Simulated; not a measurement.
zinc blende AlN, (110) cell, strained to SiC +3.0% (AlN held in this type, which need not be the stable form; held in plane at the lattice of SiC strained by +3 %): strain +2.46 and +2.45 % in plane, -1.02 % along the normal after relaxing.

```xyz
4
Lattice="3.1900 0.0000 0.0000 0.0000 4.5112 0.0000 0.0000 0.0000 3.0817" Properties=species:S:1:pos:R:3 pbc="T T T"
Al     0.0000     0.0084     0.0000
N      1.5950     1.1194     0.0000
Al     1.5950     2.2640     1.5409
N      0.0000     3.3750     1.5409
```

Values marked by level come from PBE (plane waves to 420 eV, PAW); r2SCAN (plane waves to 500 eV, PAW); HSE06 (plane waves to 420 eV, PAW). Geometries and values that name no level are of the first. Scalar-relativistic, without spin–orbit coupling; PBE gaps are too small against experiment. Its k-point mesh 10×7×10, Fermi–Dirac width 0.01 eV. HSE06 ran on meshes of its own (6×5×7); its edges and gaps are taken over the mesh and over extra points off it, mostly where PBE has its edges.

All levels ran on one geometry.

```csv
level,mesh,gap (eV),valence edge over the mean potential (eV),conduction edge (eV)
PBE,10×7×10,3.10,3.34,6.44
r2SCAN,10×7×10,3.69,3.08,6.77
HSE06,6×5×7,?,?,?
```

Task: Complete the blanks.

Result: 
- HSE06, gap (eV): 4.30
- HSE06, valence edge over the mean potential (eV): 2.42
- HSE06, conduction edge (eV): 6.72
